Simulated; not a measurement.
1T (CdI2-type) VI₂, treated with r²SCAN (PAW).

Numerical settings: plane-wave cutoff 560 eV, 12×12×6 k mesh (along the axes of the cell as run), Fermi–Dirac smearing 0.01 eV, ferromagnetic order (3 μB per formula unit), scalar-relativistic PAW data made under PBE.

Computed at the level's own relaxed cell.

**Question.** Estimate the smallest direct gap on the k points sampled, bulk modulus and lattice parameter a that the calculation returns.

**Answer.** 
* **smallest direct gap on the k points sampled**: 2.01 eV
* **bulk modulus**: 9.07 GPa
* **lattice parameter a**: 4.114 Å

Note: the magnetic order was assumed, not searched for or taken from measurement; the cell comes from a level without a dispersion term, which matters for the spacing of layers, chains or molecules; the relaxation could not lower the start's symmetry, so the cell can be a saddle point above a distorted one; the bulk modulus comes from volumes at which shape and atoms were relaxed; the cell has widely spaced layers and the level no dispersion term, so their spacing and the moduli can rest on weak binding.

Spin–orbit coupling is not included; with these elements it can move the gap by several tenths of an eV or more.

Static lattice: no zero-point or thermal effects.

It cost very roughly 29 core-minutes of CPU time.

The program is a quantum-chemistry and plane-wave code.
